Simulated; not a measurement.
Mo vacancy holding two H atoms, off centre on opposite sides, in bcc Mo. Computed with PBE, PAW (plane waves to 420 eV).

The input as run:

Input:
```yaml
crystal:
  lattice:
    - [9.48245337, 0.0, 0.0]
    - [0.0, 9.48245337, 0.0]
    - [0.0, 0.0, 9.48245337]
  atoms:
    - { symbol: Mo, position: [0.1666666667, 0.1666666667, 0.1666666667] }
    - { symbol: Mo, position: [0.0, 0.0, 0.3333333333] }
    - { symbol: Mo, position: [0.1666666667, 0.1666666667, 0.5] }
    - { symbol: Mo, position: [0.0, 0.0, 0.6666666667] }
    - { symbol: Mo, position: [0.1666666667, 0.1666666667, 0.8333333333] }
    - { symbol: Mo, position: [0.0, 0.3333333333, 0.0] }
    - { symbol: Mo, position: [0.1666666667, 0.5, 0.1666666667] }
    - { symbol: Mo, position: [0.0, 0.3333333333, 0.3333333333] }
    - { symbol: Mo, position: [0.1666666667, 0.5, 0.5] }
    - { symbol: Mo, position: [0.0, 0.3333333333, 0.6666666667] }
    - { symbol: Mo, position: [0.1666666667, 0.5, 0.8333333333] }
    - { symbol: Mo, position: [0.0, 0.6666666667, 0.0] }
    - { symbol: Mo, position: [0.1666666667, 0.8333333333, 0.1666666667] }
    - { symbol: Mo, position: [0.0, 0.6666666667, 0.3333333333] }
    - { symbol: Mo, position: [0.1666666667, 0.8333333333, 0.5] }
    - { symbol: Mo, position: [0.0, 0.6666666667, 0.6666666667] }
    - { symbol: Mo, position: [0.1666666667, 0.8333333333, 0.8333333333] }
    - { symbol: Mo, position: [0.3333333333, 0.0, 0.0] }
    - { symbol: Mo, position: [0.5, 0.1666666667, 0.1666666667] }
    - { symbol: Mo, position: [0.3333333333, 0.0, 0.3333333333] }
    - { symbol: Mo, position: [0.5, 0.1666666667, 0.5] }
    - { symbol: Mo, position: [0.3333333333, 0.0, 0.6666666667] }
    - { symbol: Mo, position: [0.5, 0.1666666667, 0.8333333333] }
    - { symbol: Mo, position: [0.3333333333, 0.3333333333, 0.0] }
    - { symbol: Mo, position: [0.5, 0.5, 0.1666666667] }
    - { symbol: Mo, position: [0.3333333333, 0.3333333333, 0.3333333333] }
    - { symbol: Mo, position: [0.5, 0.5, 0.5] }
    - { symbol: Mo, position: [0.3333333333, 0.3333333333, 0.6666666667] }
    - { symbol: Mo, position: [0.5, 0.5, 0.8333333333] }
    - { symbol: Mo, position: [0.3333333333, 0.6666666667, 0.0] }
    - { symbol: Mo, position: [0.5, 0.8333333333, 0.1666666667] }
    - { symbol: Mo, position: [0.3333333333, 0.6666666667, 0.3333333333] }
    - { symbol: Mo, position: [0.5, 0.8333333333, 0.5] }
    - { symbol: Mo, position: [0.3333333333, 0.6666666667, 0.6666666667] }
    - { symbol: Mo, position: [0.5, 0.8333333333, 0.8333333333] }
    - { symbol: Mo, position: [0.6666666667, 0.0, 0.0] }
    - { symbol: Mo, position: [0.8333333333, 0.1666666667, 0.1666666667] }
    - { symbol: Mo, position: [0.6666666667, 0.0, 0.3333333333] }
    - { symbol: Mo, position: [0.8333333333, 0.1666666667, 0.5] }
    - { symbol: Mo, position: [0.6666666667, 0.0, 0.6666666667] }
    - { symbol: Mo, position: [0.8333333333, 0.1666666667, 0.8333333333] }
    - { symbol: Mo, position: [0.6666666667, 0.3333333333, 0.0] }
    - { symbol: Mo, position: [0.8333333333, 0.5, 0.1666666667] }
    - { symbol: Mo, position: [0.6666666667, 0.3333333333, 0.3333333333] }
    - { symbol: Mo, position: [0.8333333333, 0.5, 0.5] }
    - { symbol: Mo, position: [0.6666666667, 0.3333333333, 0.6666666667] }
    - { symbol: Mo, position: [0.8333333333, 0.5, 0.8333333333] }
    - { symbol: Mo, position: [0.6666666667, 0.6666666667, 0.0] }
    - { symbol: Mo, position: [0.8333333333, 0.8333333333, 0.1666666667] }
    - { symbol: Mo, position: [0.6666666667, 0.6666666667, 0.3333333333] }
    - { symbol: Mo, position: [0.8333333333, 0.8333333333, 0.5] }
    - { symbol: Mo, position: [0.6666666667, 0.6666666667, 0.6666666667] }
    - { symbol: Mo, position: [0.8333333333, 0.8333333333, 0.8333333333] }
    - { symbol: H, position: [0.125, 0.0, 0.0] }
    - { symbol: H, position: [-0.125, 0.0, 0.0] }
  host:
    repeats: [3, 3, 3]
    atoms:
      - { symbol: Mo, position: [0.0, 0.0, 0.0] }
      - { symbol: Mo, position: [0.5, 0.5, 0.5] }
basis:
  ecutwfc: 420
  ecutrho_ratio: 4
  xc_grid: 2
kpoints:
  mp_grid: { grid: [4, 4, 4], shift: [0.5, 0.5, 0.5] }
hamiltonian:
  xc: pbe
  dispersion: none
  pseudopotentials: { kind: paw }
scf:
  n_extra_bands: 84
  occupations: { method: fermi_dirac, width: 0.05 }
relax:
  f_tol: 0.02
  max_steps: 90
checkpoint:
  write: qp0m0.run
  write_every: 1000
output:
  forces: true
```

Program output, shortened and rounded:

```
Relaxation: its limit of steps is 90 (relax.max_steps)
WARN dft: RAYON_NUM_THREADS=8 ignored (pool sized by the plan → 8); use --threads N
Pseudopotentials: kind: paw
Pseudopotential: Mo, paw, valence charge 14
Pseudopotential: H, paw, valence charge 1
Functional definition: PBE
Crystal: 55 atoms, lattice volume = 852.633 Å³
Basis set: ecut = 420 eV, 16831 PW (Γ), exchange–correlation on 128×128×128 points (8 copies of the dense FFT grid, shifted against one another)
Bands: 456, of which v1, the nominal top of the filled ones, is band 372 counted from 1 (371 counted from 0)
Symmetry: 16 space group operations
Space group: P4/mmm (ITA 123), of the structure as read, at distance tolerance 9.5e-5 Å
k-points: 6 of 64
Initial density: superposition of atomic densities (neutral atoms: chi_scale 0, normalization atom), corrected by the library's trained network
Initial wavefunctions: pseudopotential atomic-orbital guess
Eigensolver: davidson
Functional: x = pbe(κ = 0.804, μ = 0.219515), c = pbe(β = 0.066725)
SCF iter   1: F=—  HF=-262698.826782 eV  |F-HF|=—  |Δ(HF+E_count)|=         —  Δρ=5.43e-3  dr2=1.13e0  ethr=1.77e-3  ⟨swp⟩=4.7  Hψ=8967  notcnv=0  defer=2
all-band conjugate gradients solve this SCF's bands
preconditioner: auto → Kerker (q_TF=auto, 2.667 Å⁻¹)
SCF iter   2: F=—  HF=-262698.788021 eV  |F-HF|=—  |Δ(HF+E_count)|=   3.88e-2  Δρ=2.85e-3  dr2=3.45e-1  ethr=1.52e-4  ⟨swp⟩=1.0  Hψ=3150  notcnv=0  defer=104
SCF iter   3: F=—  HF=-262698.768240 eV  |F-HF|=—  |Δ(HF+E_count)|=   1.98e-2  Δρ=3.87e-4  dr2=6.06e-3  ethr=4.64e-5  ⟨swp⟩=2.0  Hψ=2669  notcnv=0  defer=104
SCF iter   4: F=—  HF=-262698.770354 eV  |F-HF|=—  |Δ(HF+E_count)|=   2.11e-3  Δρ=8.09e-5  dr2=1.87e-4  ethr=8.15e-7  ⟨swp⟩=2.0  Hψ=3611  notcnv=0  defer=111
SCF iter   5: F=—  HF=-262698.770336 eV  |F-HF|=—  |Δ(HF+E_count)|=   1.77e-5  Δρ=2.10e-5  dr2=1.30e-5  ethr=2.51e-8  ⟨swp⟩=2.0  Hψ=3611  notcnv=0  defer=113
SCF iter   6: F=-262698.770335 eV  HF=-262698.770335 eV  |F-HF|=5.02e-7  |Δ(HF+E_count)|=   1.43e-6  Δρ=6.72e-6  dr2=9.49e-7  ethr=1.34e-9  ⟨swp⟩=4.0  Hψ=6906  notcnv=0
SCF 1 converged in 6 iterations: F = -262698.770335 eV  dr2 = 9.49e-7
relax step   1: F+E_penalty+E_count = -262698.77033455 eV  Δ(F+E_penalty+E_count) = +0.000e0 eV  max|allowed force component| = 4.266e-1 eV/Å  Δτ_max = 0.0000 Å  (6 SCF iters, dr2 threshold 1.00e-5 eV, accepted)
relax step   2: F+E_penalty+E_count = -262698.62360820 eV  Δ(F+E_penalty+E_count) = +1.467e-1 eV  max|allowed force component| = 7.481e-1 eV/Å  Δτ_max = 0.1802 Å  (6 SCF iters, dr2 threshold 1.14e-5 eV, rejected (line search))
relax step   3: F+E_penalty+E_count = -262698.82240668 eV  Δ(F+E_penalty+E_count) = -5.207e-2 eV  max|allowed force component| = 1.161e-1 eV/Å  Δτ_max = 0.0889 Å  (8 SCF iters, accepted)
relax step   4: F+E_penalty+E_count = -262698.82384469 eV  Δ(F+E_penalty+E_count) = -1.438e-3 eV  max|allowed force component| = 5.399e-2 eV/Å  Δτ_max = 0.0169 Å  (6 SCF iters, dr2 threshold 8.42e-7 eV, accepted)
relax step   5: F+E_penalty+E_count = -262698.82433304 eV  Δ(F+E_penalty+E_count) = -4.883e-4 eV  max|allowed force component| = 3.317e-2 eV/Å  Δτ_max = 0.0062 Å  (6 SCF iters, accepted)
relax step   6: F+E_penalty+E_count = -262698.82457814 eV  Δ(F+E_penalty+E_count) = -2.451e-4 eV  max|allowed force component| = 1.541e-3 eV/Å  Δτ_max = 0.0026 Å  (6 SCF iters, accepted)
the relaxation is at rest under the 16 symmetry operations that the run kept from its start: a minimum is not shown …
SCF converged after 6 iterations
Free energy (F): -262698.824578 eV
Harris-Foulkes:  -262698.824578 eV  (|F-HF|=5.24e-10)
Internal energy: -262698.503735 eV  (E = F + TS)
E sigma→0 (E₀):  -262698.664156 eV
Entropy (-TS):   -0.320843 eV (-5.834 meV/atom)
Fermi energy:    20.401609 eV
--- Per-component energies (eV) ---
  E_band       = -3353.425402
  E_kinetic    = 23368.864176
  E_local      = -43513.139170  (includes V_loc(G=0)·N_el)
  E_nonlocal   = 7557.987429
  E_hartree    = 14505.114178
  E_xc         = -9737.923040
  E_vxc        = -12154.099582  (∫ρ·V_xc dr)
  E_paw        = -169662.803595  (= ΣΔE_a)
  E_vpaw       = -7623.265493  (= ΣTr[D̂ρ^β])
  E_aug_tail   = 0.000057  (compensation charges beyond the density's cutoff)
  E_ewald      = -85216.603770
  E_smearing   = -0.320843  (= −TS)
  E_closure    = -0.000000  (closes the sum)
  Σ components = -262698.824578   (vs F -262698.824578, Δ=0.00e0)
  [band-id]    e_kinetic+e_local+e_nonlocal+2·e_hartree+e_vxc+e_vpaw+e_augmentation_tail = -3353.424226   (vs E_band -3353.425402, Δ=1.18e-3)
--- Forces (eV/Å), atoms counted from 1 ---
  atom   1  Mo     0.00014068     0.00039236     0.00039236
  atom   2  Mo     0.00000000     0.00000000     0.00154125
  atom   3  Mo    -0.00048915    -0.00071357     0.00000000
  atom   4  Mo     0.00000000     0.00000000    -0.00154125
  atom   5  Mo     0.00014068     0.00039236    -0.00039236
  atom   6  Mo    -0.00000000     0.00154125     0.00000000
  atom   7  Mo    -0.00048915     0.00000000    -0.00071357
  atom   8  Mo     0.00000000    -0.00078862    -0.00078862
  atom   9  Mo    -0.00013226     0.00000000     0.00000000
  atom  10  Mo     0.00000000    -0.00078862     0.00078862
  atom  11  Mo    -0.00048915     0.00000000     0.00071357
  atom  12  Mo    -0.00000000    -0.00154125     0.00000000
  atom  13  Mo     0.00014068    -0.00039236     0.00039236
  atom  14  Mo     0.00000000     0.00078862    -0.00078862
  atom  15  Mo    -0.00048915     0.00071357     0.00000000
  atom  16  Mo     0.00000000     0.00078862     0.00078862
  atom  17  Mo     0.00014068    -0.00039236    -0.00039236
  atom  18  Mo     0.00131562     0.00000000     0.00000000
  atom  19  Mo     0.00000000    -0.00045031    -0.00045031
  atom  20  Mo    -0.00034317    -0.00000000    -0.00084257
  atom  21  Mo     0.00000000     0.00017651     0.00000000
  atom  22  Mo    -0.00034317    -0.00000000     0.00084257
  atom  23  Mo     0.00000000    -0.00045031     0.00045031
  atom  24  Mo    -0.00034317    -0.00084257    -0.00000000
  atom  25  Mo    -0.00000000     0.00000000     0.00017651
  atom  26  Mo    -0.00055596    -0.00080149    -0.00080149
  atom  27  Mo     0.00000000     0.00000000     0.00000000
  atom  28  Mo    -0.00055596    -0.00080149     0.00080149
  atom  29  Mo    -0.00000000     0.00000000    -0.00017651
  atom  30  Mo    -0.00034317     0.00084257     0.00000000
  atom  31  Mo     0.00000000     0.00045031    -0.00045031
  atom  32  Mo    -0.00055596     0.00080149    -0.00080149
  atom  33  Mo     0.00000000    -0.00017651     0.00000000
  atom  34  Mo    -0.00055596     0.00080149     0.00080149
  atom  35  Mo     0.00000000     0.00045031     0.00045031
  atom  36  Mo    -0.00131562     0.00000000     0.00000000
  atom  37  Mo    -0.00014068     0.00039236     0.00039236
  atom  38  Mo     0.00034317     0.00000000    -0.00084257
  atom  39  Mo     0.00048915    -0.00071357     0.00000000
  atom  40  Mo     0.00034317     0.00000000     0.00084257
  atom  41  Mo    -0.00014068     0.00039236    -0.00039236
  atom  42  Mo     0.00034317    -0.00084257     0.00000000
  atom  43  Mo     0.00048915    -0.00000000    -0.00071357
  atom  44  Mo     0.00055596    -0.00080149    -0.00080149
  atom  45  Mo     0.00013226    -0.00000000     0.00000000
  atom  46  Mo     0.00055596    -0.00080149     0.00080149
  atom  47  Mo     0.00048915    -0.00000000     0.00071357
  atom  48  Mo     0.00034317     0.00084257    -0.00000000
  atom  49  Mo    -0.00014068    -0.00039236     0.00039236
  atom  50  Mo     0.00055596     0.00080149    -0.00080149
  atom  51  Mo     0.00048915     0.00071357     0.00000000
  atom  52  Mo     0.00055596     0.00080149     0.00080149
  atom  53  Mo    -0.00014068    -0.00039236    -0.00039236
  atom  54  H     -0.00037746    -0.00000000     0.00000000
  atom  55  H      0.00037746     0.00000000     0.00000000
  max |Σ_I F_I| component: 3.47e-18 eV/Å
--- Band table ---
  band table: none
--- Relaxed structure (6 steps of the walk, 5 accepted, 0 SCFs on fresh bases) ---
  F+E_penalty+E_count = -262698.82457814 eV   max|allowed force component| = 1.541e-3 eV/Å
  atoms:
    - { symbol: Mo, position: [0.165815, 0.166335, 0.166335] }
    - { symbol: Mo, position: [4.98928e-21, -1.69428e-20, 0.331523] }
    - { symbol: Mo, position: [0.166697, 0.166644, 0.5] }
    - { symbol: Mo, position: [4.98928e-21, -1.69428e-20, 0.668477] }
    - { symbol: Mo, position: [0.165815, 0.166335, 0.833665] }
    - { symbol: Mo, position: [4.98928e-21, 0.331523, -1.66309e-21] }
    - { symbol: Mo, position: [0.166697, 0.5, 0.166644] }
    - { symbol: Mo, position: [4.98928e-21, 0.332866, 0.332866] }
    - { symbol: Mo, position: [0.165670, 0.5, 0.5] }
    - { symbol: Mo, position: [4.98928e-21, 0.332866, 0.667134] }
    - { symbol: Mo, position: [0.166697, 0.5, 0.833356] }
    - { symbol: Mo, position: [4.98928e-21, 0.668477, -1.66309e-21] }
    - { symbol: Mo, position: [0.165815, 0.833665, 0.166335] }
    - { symbol: Mo, position: [4.98928e-21, 0.667134, 0.332866] }
    - { symbol: Mo, position: [0.166697, 0.833356, 0.5] }
    - { symbol: Mo, position: [4.98928e-21, 0.667134, 0.667134] }
    - { symbol: Mo, position: [0.165815, 0.833665, 0.833665] }
    - { symbol: Mo, position: [0.333232, -1.69428e-20, -1.66309e-21] }
    - { symbol: Mo, position: [0.5, 0.166850, 0.166850] }
    - { symbol: Mo, position: [0.333361, -1.69428e-20, 0.333428] }
    - { symbol: Mo, position: [0.5, 0.166086, 0.5] }
    - { symbol: Mo, position: [0.333361, -1.69428e-20, 0.666572] }
    - { symbol: Mo, position: [0.5, 0.166850, 0.833150] }
    - { symbol: Mo, position: [0.333361, 0.333428, -1.66309e-21] }
    - { symbol: Mo, position: [0.5, 0.5, 0.166086] }
    - { symbol: Mo, position: [0.332672, 0.332855, 0.332855] }
    - { symbol: Mo, position: [0.5, 0.5, 0.5] }
    - { symbol: Mo, position: [0.332672, 0.332855, 0.667145] }
    - { symbol: Mo, position: [0.5, 0.5, 0.833914] }
    - { symbol: Mo, position: [0.333361, 0.666572, -1.66309e-21] }
    - { symbol: Mo, position: [0.5, 0.833150, 0.166850] }
    - { symbol: Mo, position: [0.332672, 0.667145, 0.332855] }
    - { symbol: Mo, position: [0.5, 0.833914, 0.5] }
    - { symbol: Mo, position: [0.332672, 0.667145, 0.667145] }
    - { symbol: Mo, position: [0.5, 0.833150, 0.833150] }
    - { symbol: Mo, position: [0.666768, -1.69428e-20, -1.66309e-21] }
    - { symbol: Mo, position: [0.834185, 0.166335, 0.166335] }
    - { symbol: Mo, position: [0.666639, -1.69428e-20, 0.333428] }
    - { symbol: Mo, position: [0.833303, 0.166644, 0.5] }
    - { symbol: Mo, position: [0.666639, -1.69428e-20, 0.666572] }
    - { symbol: Mo, position: [0.834185, 0.166335, 0.833665] }
    - { symbol: Mo, position: [0.666639, 0.333428, -1.66309e-21] }
    - { symbol: Mo, position: [0.833303, 0.5, 0.166644] }
    - { symbol: Mo, position: [0.667328, 0.332855, 0.332855] }
    - { symbol: Mo, position: [0.834330, 0.5, 0.5] }
    - { symbol: Mo, position: [0.667328, 0.332855, 0.667145] }
    - { symbol: Mo, position: [0.833303, 0.5, 0.833356] }
    - { symbol: Mo, position: [0.666639, 0.666572, -1.66309e-21] }
    - { symbol: Mo, position: [0.834185, 0.833665, 0.166335] }
    - { symbol: Mo, position: [0.667328, 0.667145, 0.332855] }
    - { symbol: Mo, position: [0.833303, 0.833356, 0.5] }
    - { symbol: Mo, position: [0.667328, 0.667145, 0.667145] }
    - { symbol: Mo, position: [0.834185, 0.833665, 0.833665] }
    - { symbol: H, position: [0.132587, -1.69428e-20, -1.66309e-21] }
    - { symbol: H, position: [-0.132587, -1.69428e-20, -1.66309e-21] }
```
